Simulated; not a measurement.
Cell and atoms of amorphous Si72:

```xyz
72
Lattice="11.2857 0.0000 0.0000 0.0000 11.2857 0.0000 0.0000 0.0000 11.2857" Properties=species:S:1:pos:R:3 pbc="T T T"
Si     8.5599    11.1915     4.0448
Si     5.5744     1.8138     9.6784
Si     1.8518     3.4107     6.8106
Si     0.3202     7.9988     8.8444
Si     6.5101     4.1095    10.3622
Si     6.5675    10.9737     9.9178
Si     9.8954     7.0566     2.7601
Si     6.0060     2.0337     2.0158
Si     1.1156     8.6293     0.6709
Si     0.7461     3.7438     9.9222
Si     5.9651     9.4631     2.3971
Si    10.6663     9.0387     6.9285
Si     9.2571     3.6306     5.6621
Si     4.2503     1.8358     0.3174
Si     7.5384     3.7476     1.3088
Si     1.0485     2.5395     4.6987
Si     3.8434     4.5120     7.2416
Si     7.2599     4.8294     5.8354
Si     8.5746    10.4898     0.0934
Si     0.3010     1.0372     1.1852
Si     4.2615     5.3715     9.9022
Si     2.9996     9.9485     4.8305
Si     5.1987     4.0416     5.3925
Si     4.0889     0.9252     7.9879
Si     4.1882     8.0412     5.5368
Si     3.6552     5.7959     5.1938
Si     9.7634     6.8656    10.0412
Si     2.7147     2.3582     3.1068
Si     0.5965     0.8258     6.2551
Si     2.4311     6.7220     8.7835
Si     8.6178     4.8402     9.3983
Si     7.7008     6.1334     7.7040
Si     7.8105     5.9930     2.3392
Si     9.3375    10.8401     7.7227
Si     6.6682     7.6048     1.0952
Si     2.9472     7.8359     1.8431
Si     9.8767     2.9093     1.5218
Si     4.5510     7.1695     0.1986
Si     0.6281     0.7222    10.0798
Si     7.6245     6.7311     4.5631
Si     7.3489     0.0410     2.0015
Si     2.2265     4.2589     1.8213
Si     9.9409     2.8387     9.1207
Si    10.4767     3.6316     3.6836
Si     3.3996    10.1313     8.8592
Si     3.0001     3.7347    10.9625
Si    10.0001     9.3618     3.5116
Si     9.6137     0.6010     9.7956
Si     9.8282     1.7671     6.9880
Si    10.6129     5.4931     6.3105
Si     4.9981     9.1582    10.2399
Si     3.6420     9.9420     2.5685
Si     6.7093    10.6436     5.5830
Si     0.8857     5.1428     8.0100
Si     2.6528     0.5897     1.5621
Si     9.1874     7.3243     6.2643
Si     0.5774     9.9949     5.0707
Si     1.3555     9.7864     9.9491
Si     6.2133     8.5997     4.5744
Si    10.9211     0.5925     3.6960
Si     0.0888     5.8013     4.0710
Si    10.7054    10.1319     1.3979
Si     2.3027     6.0535     3.2954
Si     7.1519    10.1134     7.7908
Si     4.5349     0.3841     5.6507
Si     1.8181     1.4912     8.1684
Si     0.1389     4.5190     0.7602
Si     6.5218     7.9983     8.5665
Si    10.9673     6.8186     0.7096
Si     4.0818     8.1582     7.8578
Si     7.9658     8.3010    10.5398
Si     4.8051     2.1704     4.0939
```

All values below come from PBE, scalar-relativistic without spin-orbit coupling (plane waves to 420 eV, PAW).

The cell was made by melting and quenching with the CHGNet potential and then relaxed with DFT. The hot cell started wider than the set density and was brought back towards it in steps. It is the lowest in DFT energy of 2 quenches. It is a model cell: composition and starting density were chosen by hand, and all elements were melted together. No dispersion term was used. A short ab initio anneal came between quench and relaxation. Its density started from a set value of 2.34 and ended at 2.34 g/cm³. The simulated quench (nominally 58 K/ps over its main leg) is rapid and tends to freeze in more defects than a deposited or slowly cooled glass has. One small periodic cell is one sample of the glass; other quenches scatter about these values. The volume was held where the preparation left it, at a PBE pressure of 1.2 GPa. Stress components on the final sampling reach 2.0 GPa. On a 2×2×2 Γ-centred mesh force components of up to 0.18 eV/Å stay, since the relaxation ran on one k-point at (1/4, 1/4, 1/4).

Cut-offs for bonds: Si-Si 2.72 Å.

Question: Give the coordination numbers, mean bond lengths and angles.

Answer: 
The mean coordination of Si is 4.08 (1 with 3, 64 with 4, 7 with 5) and the mean Si-Si bond is 2.388 Å (spread 0.073 Å, 147 counted). The bond angle at Si is mean 107.8°, spread 17.6°.

Question: Which atoms depart from the most common coordination of their element?

Answer: Si16 has 5 (Si28 2.31 Å, Si29 2.36 Å, Si44 2.38 Å, Si3 2.42 Å, Si60 2.61 Å); Si17 has 3 (Si3 2.32 Å, Si23 2.34 Å, Si26 2.42 Å; Si21 at 2.83 Å just beyond); Si19 has 5 (Si48 2.35 Å, Si41 2.42 Å, Si71 2.42 Å, Si62 2.52 Å, Si6 2.53 Å); Si20 has 5 (Si62 2.37 Å, Si55 2.42 Å, Si39 2.43 Å, Si37 2.56 Å, Si60 2.64 Å); Si47 has 5 (Si62 2.36 Å, Si1 2.39 Å, Si7 2.43 Å, Si57 2.51 Å, Si60 2.69 Å); Si57 has 5 (Si12 2.41 Å, Si29 2.43 Å, Si22 2.43 Å, Si47 2.51 Å, Si60 2.51 Å); Si60 has 5 (Si1 2.48 Å, Si57 2.51 Å, Si16 2.61 Å, Si20 2.64 Å, Si47 2.69 Å; Si29 at 2.74 Å just beyond); Si68 has 5 (Si64 2.34 Å, Si32 2.37 Å, Si71 2.46 Å, Si51 2.54 Å, Si70 2.55 Å).
